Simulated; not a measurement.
**SnTe with two functionals, Sn → Cd**

Start from SnTe in the rock salt structure (space group Fm-3m, No. 225; a = 6.409 Å).

(Cell as relaxed with PBE.)

Levels (PAW): PBE (420 eV, no spin-orbit coupling); r2SCAN (500 eV, without spin-orbit coupling).

Each level relaxes its own structure.

```tsv
base	PBE	r2SCAN
volume per atom	32.91 Å³	32.30 Å³
lattice parameter a	6.409 Å	6.370 Å
band gap	0.05 eV	0.13 eV
```

Now apply this change: Cd takes the place of Sn on all its sites; the structure is relaxed again.

```json
[
 {"quantity": "lattice parameter a", "PBE": "6.125 Å", "r2SCAN": "6.083 Å"},
 {"quantity": "band gap", "PBE": "zero", "r2SCAN": "zero"}
]
```

PBE's lattice parameter a lies 0.042 Å above r2SCAN's (0.7 %); the two agree on the band gap. Neither level is exact; r2SCAN is the comparison here, not a measurement.

With Te present, leaving out spin-orbit coupling can change the band edges. Stability against distortions was not tested. All final runs are without spin polarisation. This is not the structure that CdTe has at room temperature and ambient pressure. A zero or small gap of SnTe can be the functional's error rather than a property of the material.
